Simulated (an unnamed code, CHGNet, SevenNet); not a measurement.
**Lattice parameter a of WO3 (Pm-3m, No. 221; start mp-19390; another space group than a measured phase of this formula) at several levels of theory**

No measured value is used here.

```json
[
 {"level (code)": "CHGNet 0.3.0 (CHGNet)", "value (Å)": "?"},
 {"level (code)": "SevenNet-0 (SevenNet)", "value (Å)": "3.861"},
 {"level (code)": "SevenNet-l3i5 (SevenNet)", "value (Å)": "3.862"},
 {"level (code)": "LDA (unnamed code)", "value (Å)": "3.776"},
 {"level (code)": "PBEsol (unnamed code)", "value (Å)": "3.799"}
]
```

### Question
Some entries are withheld; supply them.

### Answer

- CHGNet 0.3.0 (CHGNet), value (Å): 3.865

Density-functional levels without +SOC have no spin–orbit coupling. CHGNet 0.3.0, SevenNet-0, SevenNet-l3i5, LDA, PBEsol: the relaxation could not lower the start's symmetry, so the cell can be a saddle point above a distorted one. The unnamed code's density-functional and Hartree–Fock values are scalar-relativistic unless marked +SOC, with PAW data made under PBE.

Machine-learned potentials (CHGNet 0.3.0, SevenNet-0, SevenNet-l3i5) are trained on DFT data, which may include these solids.

A start named mp-… is a Materials Project structure, which can be a computed phase never made.

The unnamed code is a quantum-chemistry and plane-wave program.
